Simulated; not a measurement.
# What biaxial strain −2.50 %, plane normal [001], relaxed out of plane does to Be

Base system: Be in the hcp (Mg type) structure (space group P6_3/mmc, No. 194; a = 2.255 Å, c = 3.558 Å; relaxed with 0.1 eV smearing). Axes: x lies along a and z along c of the hexagonal cell.

One thing is altered: compressive biaxial strain of 2.50 % in the plane normal to [001], as in epitaxy on a mismatched substrate; the out-of-plane cell vector and the atoms relax.

Computed with DFT with PBEsol, PAW potentials and a 420 eV plane-wave cutoff, no spin-orbit coupling. Settings: 29×29×16 k-points, 0.1 eV Fermi–Dirac smearing.

- Space group: P6_3/mmc (No. 194) (base P6_3/mmc (No. 194))
- Shortest interatomic distance: 2.186 Å (base 2.205 Å)
- Band gap: zero (base zero)
- Out-of-plane strain: +0.07 %
- Ratio −ε⊥/ε∥: 0.03 (only the smallness of this ratio and of the out-of-plane strain is safe: the unstrained c itself is 3.553 Å with 23×23×13 k-points and 0.05 eV smearing, against 3.558 Å here)
- Mean in-plane stress (compression positive): +9.8 GPa

Stability against distortions was not tested.
